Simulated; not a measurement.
# PbI₂ (R-3m, No. 166, 6 atoms in the cell; start COD 9009143): bulk modulus by level of theory

No measured value is used here.

Put these levels in order of the bulk modulus that they give for PbI₂ (R-3m, No. 166, 6 atoms in the cell; start COD 9009143), smallest first: LDA, PBE, PBEsol, r²SCAN.

PBE (2.23 GPa), r²SCAN (7.83 GPa), PBEsol (8.27 GPa), LDA (16.5 GPa)

Unless a cell is named, each level is at its own relaxed cell (LDA 39.27, PBE 49.29, PBEsol 42.25, r²SCAN 45.26 Å³/atom).

PbI₂ is built of layers held together largely by dispersion forces, and no level here has a dispersion correction, so the spacing of the layers and the bulk modulus depend strongly on the functional. Density-functional levels without +SOC have no spin–orbit coupling. PBEsol, r²SCAN, LDA, PBE: the bulk modulus is −V dP/dV from two relaxed cells at ±2 % in volume. PBEsol, r²SCAN, LDA, PBE: the relaxation could not lower the start's symmetry, so the cell can be a saddle point above a distorted one. Each level is taken at its own relaxed cell. Cutoffs differ between the levels. The program's density-functional and Hartree–Fock values are scalar-relativistic unless marked +SOC, with PAW data made under PBE.
